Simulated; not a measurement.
A run: HfS2 with a change (uniaxial strain ε_xx = +2.50 %); PBE-D3(BJ)/PAW, no SOC.

Input:

Input:
```yaml
crystal:
  lattice:
    - [3.6958375417, 0, 0]
    - [-1.8479187708, 3.1226236091, 0]
    - [0, 0, 5.7676202498]
  atoms:
    - { symbol: Hf, position: [0, 0, 0] }
    - { symbol: S, position: [0.3333333333, 0.6666666667, 0.2525196174] }
    - { symbol: S, position: [0.6666666667, 0.3333333333, 0.7474803826] }
basis: { ecutwfc: 420, ecutrho_ratio: 4, xc_grid: 2, fft_grid_basis: typed }
kpoints: { mp_grid: { grid: [11, 11, 6] } }
hamiltonian:
  xc: pbe
  dispersion: d3bj
  pseudopotentials: { kind: paw }
scf: { occupations: { method: fermi_dirac, width: 0.05 }, convergence: { dr2_threshold: 0.0000000003 } }
relax: { f_tol: 0.005, max_steps: 50 }
output: { forces: true, stress: true }
checkpoint: { write: state.ck, write_every: 1000 }
```

Output (explanatory and most iteration lines left out):

```
Relaxation: its limit of steps is 50 (relax.max_steps)
Pseudopotential: Hf, paw, valence charge 26
Pseudopotential: S, paw, valence charge 6
Crystal: 3 atoms, lattice volume = 66.562 Å³
Basis set: ecut = 420 eV, 1295 PW (Γ), exchange–correlation on 50×50×80 points (8 copies of the dense FFT grid, shifted against one another)
Bands: 23, of which v1, the nominal top of the filled ones, is band 19 counted from 1 (18 counted from 0)
Symmetry: 4 space group operations
Space group: C2/m (ITA 12), of the structure as read, at distance tolerance 4.1e-5 Å
k-points: 204 of 726
Functional: x = pbe(κ = 0.804, μ = 0.2195149727645171), c = pbe(β = 0.06672455060314922)
SCF iter   1: F=—  HF=-17531.141173 eV  |F-HF|=—  |Δ(HF+E_count)|=         —  Δρ=1.44e-3  dr2=7.47e-4  ethr=1.77e-3  ⟨swp⟩=5.6  Hψ=19649  notcnv=0
SCF iter   2: F=—  HF=-17531.140917 eV  |F-HF|=—  |Δ(HF+E_count)|=   2.56e-4  Δρ=8.43e-4  dr2=2.49e-4  ethr=1.97e-6  ⟨swp⟩=2.6  Hψ=10698  notcnv=0
SCF 1 converged in 9 iterations: F = -17531.141298 eV  dr2 = 4.41e-11
relax step   1: F+E_penalty+E_count = -17531.14129824 eV  Δ(F+E_penalty+E_count) = +0.000e0 eV  max|allowed force component| = 2.347e-1 eV/Å  Δτ_max = 0.0000 Å  (9 SCF iters, accepted)
Crystal: 3 atoms, lattice volume = 66.562 Å³
SCF iter   1: F=—  HF=-17531.138681 eV  |F-HF|=—  |Δ(HF+E_count)|=         —  Δρ=1.90e-3  dr2=2.56e-3  ethr=5.85e-6  ⟨swp⟩=2.0  Hψ=17197  notcnv=0
SCF iter   2: F=—  HF=-17531.138199 eV  |F-HF|=—  |Δ(HF+E_count)|=   4.82e-4  Δρ=1.11e-3  dr2=8.86e-4  ethr=5.85e-6  ⟨swp⟩=1.2  Hψ=4726  notcnv=0
SCF 2 converged in 9 iterations: F = -17531.138034 eV  dr2 = 7.01e-11
relax step   2: F+E_penalty+E_count = -17531.13803367 eV  Δ(F+E_penalty+E_count) = +3.265e-3 eV  max|allowed force component| = 3.256e-1 eV/Å  Δτ_max = 0.0488 Å  (9 SCF iters, rejected (line search))
Crystal: 3 atoms, lattice volume = 66.562 Å³
SCF iter   1: F=—  HF=-17531.146817 eV  |F-HF|=—  |Δ(HF+E_count)|=         —  Δρ=9.55e-4  dr2=6.42e-4  ethr=1.91e-5  ⟨swp⟩=3.2  Hψ=13691  notcnv=0
SCF iter   2: F=—  HF=-17531.146708 eV  |F-HF|=—  |Δ(HF+E_count)|=   1.09e-4  Δρ=5.53e-4  dr2=2.17e-4  ethr=1.69e-6  ⟨swp⟩=1.0  Hψ=6324  notcnv=0
SCF 3 converged in 8 iterations: F = -17531.146760 eV  dr2 = 1.95e-10
relax step   3: F+E_penalty+E_count = -17531.14676006 eV  Δ(F+E_penalty+E_count) = -5.462e-3 eV  max|allowed force component| = 1.342e-2 eV/Å  Δτ_max = 0.0231 Å  (8 SCF iters, accepted)
Crystal: 3 atoms, lattice volume = 66.562 Å³
SCF iter   1: F=—  HF=-17531.146680 eV  |F-HF|=—  |Δ(HF+E_count)|=         —  Δρ=6.20e-5  dr2=3.00e-6  ethr=4.34e-8  ⟨swp⟩=2.5  Hψ=12029  notcnv=0
SCF iter   2: F=—  HF=-17531.146779 eV  |F-HF|=—  |Δ(HF+E_count)|=   9.91e-5  Δρ=3.59e-5  dr2=9.91e-7  ethr=7.90e-9  ⟨swp⟩=1.0  Hψ=6325  notcnv=0
SCF 4 converged in 6 iterations: F = -17531.146779 eV  dr2 = 9.05e-11
relax step   4: F+E_penalty+E_count = -17531.14677879 eV  Δ(F+E_penalty+E_count) = -1.873e-5 eV  max|allowed force component| = 2.653e-4 eV/Å  Δτ_max = 0.0013 Å  (6 SCF iters, accepted)
SCF converged after 6 iterations
Free energy (F): -17531.146779 eV
Internal energy: -17531.146777 eV  (E = F + TS)
E sigma→0 (E₀):  -17531.146778 eV
Entropy (-TS):   -0.000002 eV (-0.001 meV/atom)
Fermi energy:    9.776389 eV
  E_disp       = -0.995633  (pairwise vdW)
--- Forces (eV/Å), atoms counted from 1 ---
  atom   1  Hf     0.00000000     0.00000000     0.00000000
  atom   2  S     -0.00000000    -0.00026532    -0.00005260
  atom   3  S      0.00000000     0.00026532     0.00005260
--- Stress (GPa, compression-positive) ---
       -3.356739       0.000000       0.000000
        0.000000      -0.635848       0.078193
        0.000000       0.078193      -0.191209
  P = ⅓ Tr σ = -1.3946 GPa (-13.946 kbar)
--- Relaxed structure (4 steps of the walk, 3 accepted, 0 SCFs on fresh bases) ---
  atoms:
    - { symbol: Hf, position: [-5.211078470485144e-35, -4.937884056425149e-46, 0.0] }
    - { symbol: S, position: [0.33512188712598096, 0.670243774251962, 0.24913788844762105] }
    - { symbol: S, position: [0.6648781128740191, 0.329756225748038, 0.7508621115523793] }
```

With Hf present, leaving out spin-orbit coupling can change the band edges. Whether these cells are dynamically stable was not tested. The cell was made from HfS₂ in the CdI2 type structure (space group P-3m1, No. 164; layered, stacked along the Cartesian z axis) by this change: uniaxial strain ε_xx = +2.50 %.
